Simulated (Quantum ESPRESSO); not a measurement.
Parameter sweep on CrCl2 (Pnnm, 6 atoms in the cell)

```yaml
crystal:
  lattice:
    - [5.97400, 0.00000, 0.00000]
    - [0.00000, 6.62400, 0.00000]
    - [0.00000, 0.00000, 3.48800]
  atoms:
    - { symbol: Cr, position: [0.00000, 0.00000, 0.00000], spin: 3.0 }
    - { symbol: Cr, position: [0.50000, 0.50000, 0.50000], spin: 3.0 }
    - { symbol: Cl, position: [0.27800, 0.36200, 0.00000] }
    - { symbol: Cl, position: [0.72200, 0.63800, 0.00000] }
    - { symbol: Cl, position: [0.77800, 0.13800, 0.50000] }
    - { symbol: Cl, position: [0.22200, 0.86200, 0.50000] }
```
(The spins are starting values, not results.)

Base run A: PBEsol, PseudoDojo standard norm-conserving (PBESOL) pseudopotentials (Quantum ESPRESSO 7.5), self-consistent single point.

Its settings: ecutwfc = 95 Ry; occupations = smearing; smearing = mp; degauss = 0.0099958 Ry; nspin = 2; potentials = {Cr: Cr.upf, Cl: Cl.upf}; K_POINTS = automatic 2 2 5 0 0 0; conv_thr = 1e-10 Ry; mixing_beta = 0.2.

The starting cell comes from a database of published, mostly measured structures (it also holds non-ambient and calculated ones), without a prior relaxation at this level. The magnetic order is the one reached from the typed start; others were not searched systematically.

ΔF is the free energy per atom less that of run A. A dash stands where there is no value to compare (another energy zero or no entropy term, no result, no spin, no clean gap, or a mesh too coarse for one). 

Run A gave: pressure (GPa) -1.41; largest force (eV/Å) 0.106; gap on the mesh (eV) 0.502; size of the net moment (μB/atom) 1.33; TS (meV/atom) -0.1.

Runs:
- B: degauss = 0.0018375 Ry
- C: degauss = 0.0147 Ry
- D: degauss = 0.036749 Ry

In run C the code warned repeatedly that the smeared occupations held too few electrons (about 55.994 instead of 56). Its lower free energy and shifted pressure are therefore not a clean effect of the smearing width: with a negative TS, the free energy should rise with the width.

Problem. What does run D change against A?

Solution. The free energy rises by 6.9 meV/atom, the pressure goes from -1.41 to -1.54 GPa, the largest force goes from 0.106 to 0.122 eV/Å and the size of the net moment stays at 1.33 μB/atom.

| run | ΔF (meV/atom) | pressure (GPa) | largest force (eV/Å) | gap on the mesh (eV) | size of the net moment (μB/atom) | TS (meV/atom) |
|---|---|---|---|---|---|---|
| A | 0.00 | -1.41 | 0.106 | 0.502 | 1.33 | -0.1 |
| B | -0.02 | -1.41 | 0.105 | 0.502 | 1.33 | 0.0 |
| C | -5.0 | -1.50 | 0.108 | 0.502 | 1.33 | -0.5 |
| D | 6.9 | -1.54 | 0.122 | – | 1.33 | -20.3 |
